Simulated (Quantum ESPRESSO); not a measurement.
Quantum ESPRESSO 7.5, DFT, PBE, plane waves, PseudoDojo 0.5 standard norm-conserving PBE (local tails restored to the Coulomb form): graphene sheet, 1x1, 2 atoms. Basis and mesh were picked for this test and aren't claimed converged.

```json
{
  "cell": "2.46, 2.46, 14.00 Å; 90, 90, 120°",
  "task": "scf",
  "k mesh": "24×24×1",
  "ecutwfc": "82 Ry",
  "ecutrho": "328 Ry",
  "occupations": "smearing",
  "smearing": "mv",
  "degauss": "0.02 Ry",
  "conv_thr": "2e-09 Ry",
  "tprnfor": "true",
  "tstress": "false",
  "k-point pools (-nk)": "8",
  "diagonalization": "david (default)",
  "k-points computed": "61",
  "bands": "8",
  "electrons": "8",
  "G-vectors of the density": "49791",
  "FFT grid": "27×27×160",
  "symmetry_operations": "24"
}
```

One run each.

All on 8 ranks. Base settings, kept where nothing else is said: mixing_mode = plain (default), mixing_beta = 0.7 (default), mixing_ndim = 8 (default). The settings tried:
- mixing_mode = local-TF, mixing_beta = 0.4
- mixing_beta = 1
- mixing_beta = 0.4
- mixing_mode = TF, mixing_beta = 1
- the base settings
- mixing_ndim = 16
- mixing_mode = TF, mixing_beta = 0.1
- mixing_ndim = 2
- mixing_mode = TF
- mixing_beta = 0.1
- mixing_ndim = 4
- mixing_mode = local-TF, mixing_beta = 0.2
- mixing_mode = local-TF
- mixing_mode = TF, mixing_beta = 0.4
- mixing_mode = local-TF, mixing_beta = 0.1
- mixing_mode = TF, mixing_beta = 0.2
- mixing_beta = 0.2

### Question
Name the extremes by SCF iterations: fewest, most, and any that don't converge.

### Answer
Fewest SCF iterations, with those close behind: the base settings (6); mixing_ndim = 4 (6); mixing_ndim = 16 (6); mixing_beta = 1 (7); mixing_ndim = 2 (7); mixing_beta = 0.4 (8). Most among those that reach the base run's result: mixing_mode = TF, mixing_beta = 0.1 (30). All converged.

| setting | SCF iterations | end |
|---|---|---|
| the base settings | 6 | converged |
| mixing_ndim = 4 | 6 | converged |
| mixing_ndim = 16 | 6 | converged |
| mixing_beta = 1 | 7 | converged |
| mixing_ndim = 2 | 7 | converged |
| mixing_beta = 0.4 | 8 | converged |
| mixing_beta = 0.2 | 10 | converged |
| mixing_mode = local-TF | 10 | converged |
| mixing_mode = local-TF, mixing_beta = 0.4 | 12 | converged |
| mixing_mode = TF, mixing_beta = 1 | 13 | converged |
| mixing_mode = TF | 15 | converged |
| mixing_mode = local-TF, mixing_beta = 0.2 | 15 | converged |
| mixing_beta = 0.1 | 17 | converged |
| mixing_mode = TF, mixing_beta = 0.4 | 17 | converged |
| mixing_mode = local-TF, mixing_beta = 0.1 | 19 | converged |
| mixing_mode = TF, mixing_beta = 0.2 | 23 | converged |
| mixing_mode = TF, mixing_beta = 0.1 | 30 | converged |
